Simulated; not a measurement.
Ba: response to strain

The parent structure is Ba in the bcc (W type) structure (space group Im-3m, No. 229; a = 4.8819 Å; relaxed with 0.1 eV smearing).

Strains are applied to the cell and any free atomic positions relax.

Calculations: Kohn–Sham DFT with the PBEsol functional, run with PAW and 420 eV plane waves, no spin-orbit coupling.

| variant | volume per atom | pressure |
|---|---|---|
| base | 58.17 Å³ | 0.0 GPa |
| isotropic strain −2.50 % | 53.92 Å³ | 0.8 GPa |
| isotropic strain −2.00 % | 54.75 Å³ | 0.6 GPa |
| isotropic strain −1.50 % | 55.60 Å³ | ___ |
| isotropic strain −1.00 % | 56.45 Å³ | 0.3 GPa |
| isotropic strain +0.50 % | 59.05 Å³ | -0.1 GPa |
| isotropic strain +1.50 % | 60.83 Å³ | -0.4 GPa |
| isotropic strain +2.00 % | 61.74 Å³ | ___ |
| isotropic strain +2.50 % | 62.65 Å³ | -0.6 GPa |
| isotropic strain +3.00 % | 63.57 Å³ | -0.7 GPa |

Question: Some entries are withheld; estimate them.

Answer: 
- isotropic strain −1.50 %, pressure: 0.4 GPa
- isotropic strain +2.00 %, pressure: -0.5 GPa

No phonon test of stability was made.
